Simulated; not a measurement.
```xyz
24
Lattice="3.8449 0.0000 0.0000 -1.9225 3.3298 0.0000 0.0000 0.0000 40.8861" Properties=species:S:1:pos:R:3 pbc="T T T"
Zn     0.0000     2.2199     0.0206
S      0.0000     2.2199     2.3650
Zn     1.9225     1.1099     3.1744
S      1.9225     1.1099     5.5187
Zn     0.0000     2.2199     6.3285
S      0.0000     2.2199     8.6725
Zn     1.9225     1.1099     9.4823
S      1.9225     1.1099    11.8263
Zn     0.0000     2.2199    12.6365
S      0.0000     2.2199    14.9806
Zn     1.9225     1.1099    15.7845
S      1.9225     1.1099    18.1171
Cd     0.0000     2.2199    19.2532
S      0.0000     2.2199    21.7715
Cd     1.9225     1.1099    22.9141
S      1.9225     1.1099    25.4329
Cd     0.0000     2.2199    26.5755
S      0.0000     2.2199    29.0946
Cd     1.9225     1.1099    30.2371
S      1.9225     1.1099    32.7563
Cd     0.0000     2.2199    33.8988
S      0.0000     2.2199    36.4182
Cd     1.9225     1.1099    37.5625
S      1.9225     1.1099    40.0948
```

Levels used, each named beside its values: PBE (plane waves to 420 eV, PAW); r2SCAN (plane waves to 500 eV, PAW); HSE06 (plane waves to 420 eV, PAW); HSE06 with spin-orbit coupling (plane waves to 420 eV, PAW). Geometries and values that name no level are of the first. Values not marked SOC have no spin–orbit coupling; PBE gaps are too small against experiment. Its k-point mesh 9×9×1, Fermi–Dirac width 0.01 eV. HSE06 ran on meshes of its own (6×6×1, 6×6×3); its edges and gaps are taken over the mesh and over extra points off it, mostly where PBE has its edges.

**Question.** This cell holds two materials in layers. Name them, and give its gap and band alignment.

**Answer.** A (0001) superlattice of 6 layers of ZnS and 6 of CdS (both in the wurtzite type), in-plane lattice that of ZnS; the cell holds Zn6S12Cd6 (ZnS held in this type, which need not be the stable form). Offsets are the edge of CdS less that of ZnS.
* **strain of bulk CdS held on this lattice, in plane and along the normal**: -8.37 %, then +7.21 %
* **PBE gap of the superlattice over the mesh and listed points off it**: 0.60 eV
* **slope of the mean potential energy in ZnS**: +4.7 MV/cm × e
* **slope of the mean potential energy in CdS**: -3.9 MV/cm × e
* **HSE06 gap of the superlattice over the mesh and listed points off it**: 1.48 eV
* **r2SCAN gap of the superlattice over the mesh and listed points off it**: 0.93 eV
* **HSE06+SOC gap of the superlattice over the mesh and listed points off it**: 1.45 eV
* **valence offset, CdS less ZnS (PBE)**: +0.36 eV
* **conduction offset, CdS less ZnS (PBE)**: -1.09 eV
* **valence offset, CdS less ZnS (HSE06 edges on the PBE line-up)**: +0.45 eV
* **conduction offset, CdS less ZnS (HSE06 edges on the PBE line-up)**: -1.23 eV
